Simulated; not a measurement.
## Pd: response to strain

Take Pd in the fcc (Cu type) structure (space group Fm-3m, No. 225; relaxed with 0.1 eV smearing) as the base.

```
Pd
1.0
    0.00000     1.97275     1.97275
    1.97275     0.00000     1.97275
    1.97275     1.97275     0.00000
Pd
1
Cartesian
  0.00000   0.00000   0.00000
```

Cartesian axes are those of the cell as printed.

Strains are applied to the cell and any free atomic positions relax; under biaxial strain the out-of-plane vector relaxes too.

The values are results of PBE, no spin-orbit coupling, not measurements.

Candidates:
(a) biaxial strain +1.67 %, plane normal [111], relaxed out of plane
(b) biaxial strain +2.08 %, plane normal [111], relaxed out of plane
(c) biaxial strain +0.42 %, plane normal [111], relaxed out of plane
(d) biaxial strain +1.25 %, plane normal [111], relaxed out of plane

Problem. Order them by out-of-plane strain, highest first.

Solution. (c) biaxial strain +0.42 %, plane normal [111], relaxed out of plane (-0.38 %), (d) biaxial strain +1.25 %, plane normal [111], relaxed out of plane (-1.10 %), (a) biaxial strain +1.67 %, plane normal [111], relaxed out of plane (-1.47 %), (b) biaxial strain +2.08 %, plane normal [111], relaxed out of plane (-1.82 %)

Stability against distortions was not tested. The final runs are not spin-polarised. Pd lies near a magnetic instability that expansion can trigger; it was not tested.
